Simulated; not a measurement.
**GaSe, stacking variants**

The parent structure is GaSe in the beta-GaS type structure (space group P6_3/mmc, No. 194).

```xyz
8
Lattice="3.7048 0.0000 0.0000 -1.8524 3.2085 0.0000 0.0000 0.0000 15.5083" Properties=species:S:1:pos:R:3 pbc="T T T"
Ga     0.0000     2.1390     2.6710
Ga     1.8524     1.0695    10.4251
Ga     1.8524     1.0695    12.8374
Ga     0.0000     2.1390     5.0832
Se     0.0000     2.1390     9.2459
Se     1.8524     1.0695     1.4917
Se     1.8524     1.0695     6.2624
Se     0.0000     2.1390    14.0166
```

Each stacking is fully relaxed; shifts [u, v] are in units of the layer's in-plane vectors (at 120° in hexagonal layers), while a₁, a₂ are such vectors taken at 60°.

All numbers come from PBEsol-D3(BJ) (PAW; 420 eV plane waves; no SOC).

Notes on the quantities. gap character: in this cell's own zone, which can be folded; energy relative to the base: σ→0.

| variant | band gap | gap character | layer repeat distance | energy relative to the base | gap between layers |
|---|---|---|---|---|---|
| base | 0.82 eV | indirect, Γ → M | – | 0 meV/atom | – |
| one layer a cell, next layer shifted by (a₁+a₂)/3, start R3m | 0.77 eV | indirect, T → F | 7.70 Å | -1 meV/atom | 2.94 Å |
| two layers a cell, second turned by 180° and shifted by [0, 0], start P6_3/mmc | 0.82 eV | indirect, Γ → M | 7.75 Å | 0 meV/atom | 2.98 Å |
| one layer a cell, next layer shifted by [0, 0], start P-6m2 | 1.35 eV | indirect, H–A (87 % along) → A | 8.40 Å | +27 meV/atom | 3.62 Å |
| two layers a cell, second shifted by (a₁+a₂)/3, start P-6m2 | (withheld) | (withheld) | (withheld) | -1 meV/atom | (withheld) |
| two layers a cell, second turned by 180° and shifted by 2(a₁+a₂)/3, start P6_3/mmc | 0.72 eV | direct at Γ | 7.64 Å | -1 meV/atom | 2.89 Å |
| two layers a cell, second turned by 180° and shifted by (a₁+a₂)/3, start P6_3/mmc | 1.35 eV | indirect, Γ–M (12 % along) → Γ | 8.39 Å | +27 meV/atom | 3.61 Å |

Some entries are withheld; estimate them.


- two layers a cell, second shifted by (a₁+a₂)/3, start P-6m2, band gap: 0.81 eV
- two layers a cell, second shifted by (a₁+a₂)/3, start P-6m2, gap character: indirect, Γ → k = (0, -1/2, 1/3) in the run's primitive reciprocal basis
- two layers a cell, second shifted by (a₁+a₂)/3, start P-6m2, layer repeat distance: 7.70 Å
- two layers a cell, second shifted by (a₁+a₂)/3, start P-6m2, gap between layers: 2.94 Å

Relaxations can't break the symmetry they start with, and stability was not tested. Labels are those of the standard path for the cell's own space group.
